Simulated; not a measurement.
BN (model structure, started from the HgO type, P6/mmm, No. 191, 6 atoms in the cell): properties by level of theory

```csv
level (code),cohesive energy (eV/atom),band gap (eV)
LDA,6.99,2.27
PBEsol,6.45,3.37
r²SCAN+rVV10,6.05,2.92
```

Computed values are for a static lattice.  Each level is taken at its own relaxed cell. Cutoffs differ between the levels. The program's density-functional and Hartree–Fock values are scalar-relativistic unless marked +SOC, with PAW data made under PBE.

The program's density-functional and Hartree–Fock values are scalar-relativistic unless marked +SOC, with PAW data made under PBE.

Unless a cell is named, each level is at its own relaxed cell (LDA 15.10, PBEsol 21.62, r²SCAN+rVV10 15.53 Å³/atom).

Free atoms are spin-polarised, in the lowest state found; at levels without +SOC their spin–orbit coupling is left out.

Computed values are for the static lattice.

A model structure was made by putting elements into a prototype or built by hand; it is no filed structure, need not be a known phase, and can be a saddle point held by its symmetry.

The program is a quantum-chemistry and plane-wave code.
